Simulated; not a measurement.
Model: Si(100) 2x1 dimer surface, one row of 4 dimers, 5 layers, bottom layer H-capped and fixed, every top atom capped by H; cell 7.7 x 15.3 Å; one H replaced by OH; about 5 Å thick over the host's atoms, 24 atoms held; the lower dihydride is canted and the layers over it are shifted sideways by a few tenths of an Å, alike in all states. Method: PBE-D3(BJ) (plane waves to 420 eV, PAW). k mesh 2 x 1 x 1. The slab states were run without spin polarisation. A thicker slab, a larger cell or a denser mesh can move such energies by a tenth of an eV or more. No zero-point or entropy terms are included. Each state was relaxed from one prepared geometry.

End state of this step: H2O attacks the fragment of SiCl4 (twice exchanged) and HCl forms. Atoms near the product:

```
atom    x (Å)  y (Å)   z (Å)
------  -----  -----  ------
Si(3)   4.081  4.462   7.620
H(30)   1.122  4.437   9.023
H(31)   4.646  4.461   9.006
O(63)   4.075  8.203   9.211
Si(a0)  2.484  8.252   9.688
Cl(a1)  3.393  4.165  11.689
Cl(a2)  2.130  9.921  10.854
O(c0)   2.230  6.906  10.630
H(c1)   3.051  5.320  11.173
H(c2)   1.423  6.919  11.169
```

### Question
What energy does it take to move HCl into the gas, one a cell, with the surface relaxed behind it, and what are its closest contacts before it leaves?

### Answer
0.28 eV. Its closest contacts to the rest of the cell: H(c1)...O(c0) 1.87 Å, H(c1)...H(c2) 2.28 Å, H(c1)...H(31) 2.83 Å.
